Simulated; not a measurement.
## O on the In site (O_In) in bixbyite In2O3

These are PBE, PAW (plane waves to 420 eV) values and carry that method's errors. Cell: 80 sites, 1×1×1 repeats of a cell of 80 atoms; final energies on a 2×2×2 Γ-centred mesh. Site at the start: the In site of twofold (C2) symmetry, the more numerous of bixbyite's two In sites. Finite-size correction: monopole term and site-potential alignment. Dielectric constants: PBE linear response of the host. Host gap at this level: 0.94 eV. Finite-size and sampling errors can reach tenths of an eV here. The semilocal functional narrows the gap, so deep levels can fall outside it. Spin–orbit coupling is left out, which matters for these heavy elements. Each state is the lowest found from its start.

Formation energies E_f are given with the Fermi level at the valence-band maximum. Chemical conditions: In-rich (Δμ(In) = 0.00 eV, Δμ(O) = -2.59 eV; only phases computed here count, gases as isolated molecules at 0 K); O-rich (Δμ(In) = -3.89 eV, Δμ(O) = 0.00 eV; only phases computed here count, gases as isolated molecules at 0 K). Reference phases: In: tetragonal indium, O: O2 molecule in a box.

Charges with a result: +2, +1, 0, −1, −2. Others weren't obtained, and one of them could lie lower, also by skipping a charge.

| charge | moment (μB) | point group | largest move off a lattice site (Å) | image correction with alignment (eV) | E_f, In-rich (eV) | E_f, O-rich (eV) | above the lowest spin state (eV) |
|---|---|---|---|---|---|---|---|
| +2† | 3.0 | – | 0.78 | -0.05 | – | – | 0.00 |
| +1 | 0 in all, 0.28 on one atom | C2 | 0.81 | -0.13 | 9.65 | 3.17 | 0.00 |
| +1† | not spin-polarised | – | 0.78 | -0.14 | – | – | 0.17 |
| 0† | 1.0 | – | 0.81 | 0.25 | 10.11 | 3.63 | 0.00 |
| −1 | not spin-polarised | C2 | 0.89 | 0.40 | 10.77 | 4.29 | 0.00 |
| −2* | quenched | C2 | 0.88 | – | – | – | 0.00 |

* At this level the carrier isn't localised at the defect: at charge −2 electrons occupy the conduction band. Such a state is shallow or no state of the defect, and this cell gives it no level.

† Not settled in this cell, so no level is given: charge +2: level within 0.1 eV of a band edge or past it; charge 0: a correction for the charge's moments that the other states lack.

Point groups are those of the whole cell at tolerances of 0.03 and 0.1 Å ("near" where only the looser one holds); none is given for unsettled states.

Starting moments that weren't kept: charge +2 began with 1 μB and ended with 3.0; charge +1 began with 2 μB and ended with 0.0; charge −2 began with 1 μB and ended with 0.0.

Flagged in the runs: a doubtful potential alignment, a host whose relaxation on this sampling wasn't shown to rest, a strain field that reaches the edge of the cell, host ions not shown at rest.

All states together cost around 8 core-hours (rough).
